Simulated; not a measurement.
# Element substitutions in Re2C

Consider Re$_{2}$C (space group P6_3/mmc, No. 194; a = 2.834 Å, c = 9.828 Å; a cell from a computed database, its experimental status unchecked).

Each row replaces one element on all its sites; cell and atoms are relaxed.

Calculations: Kohn–Sham DFT with the PBEsol functional, run with PAW and 420 eV plane waves, scalar-relativistic without spin-orbit coupling.

```json
[
 {"case": "base", "volume per atom": "11.39 Å³", "c/a ratio": "3.468"},
 {"case": "Re → Ti", "volume per atom": "13.25 Å³", "c/a ratio": "3.323"},
 {"case": "Re → Mn", "volume per atom": "8.58 Å³", "c/a ratio": "3.445"},
 {"case": "C → Rh", "volume per atom": "14.16 Å³", "c/a ratio": "4.778"}
]
```

No phonon test of stability was made. As relaxed here, Ti2C, Mn2C and Re2Rh are hypothetical phases, not in the database extracts checked. Seeded moments were not kept for Re → Mn. The final runs are not spin-polarised. Re2Rh changed shape or symmetry markedly on relaxing and may have left the parent's structure type.
